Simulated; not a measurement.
**TeO2 (P4₁2₁2, No. 92)**

The numbers are results of r²SCAN+rVV10 (PAW), not measurements.

Settings: plane-wave cutoff 500 eV, 8×8×6 k mesh (along the axes of the cell as run), Fermi–Dirac smearing 0.05 eV, scalar-relativistic PAW data made under PBE.

Cell: relaxed at this level.

| Item | Value |
|---|---|
| equilibrium volume per atom | 14.57 Å³/atom |
| equilibrium lattice constant a | 4.788 Å |
| lattice parameter c | 7.628 Å |
| band gap | 3.43 eV (on the SCF k mesh) |

Spin–orbit coupling is not included.

Computed values are for the static lattice.

Computing time: roughly 9 core-minutes.
